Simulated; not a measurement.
The structure below was relaxed with PBEsol, no SOC, at a pressure of −1 GPa.

```yaml
crystal:
  lattice:
    - [0.00000, 2.18984, 2.18984]
    - [2.18984, 0.00000, 2.18984]
    - [2.18984, 2.18984, 0.00000]
  atoms:
    - { symbol: N, position: [0.00000, 0.00000, 0.00000] }
    - { symbol: Ta, position: [0.50000, 0.50000, 0.50000] }
```

Question: Find the space group and the Wyckoff positions.

Answer: Space group Fm-3m (No. 225); a = b = c = 4.380 Å, α = β = γ = 90.00°

| atom | site | symmetry | x | y | z |
|---|---|---|---|---|---|
| N | 4a | m-3m | 0.0000 | 0.0000 | 0.0000 |
| Ta | 4b | m-3m | 0.5000 | 0.5000 | 0.5000 |

Question: Describe the coordination.

Answer: The crystal has 8 atoms in its conventional cell. Lattice parameters: a = b = c = 4.380 Å, α = β = γ = 90.00°. N is coordinated by 6 Ta at 2.190 Å (octahedral). Ta is surrounded by 6 N at 2.190 Å (octahedral). (Neighbours: up to the widest gap in distance over summed covalent radii, below 1.35, at either atom; cation-cation and far metal-metal contacts left out.)

Each relaxation kept the symmetry of its starting cell; stability was not tested.
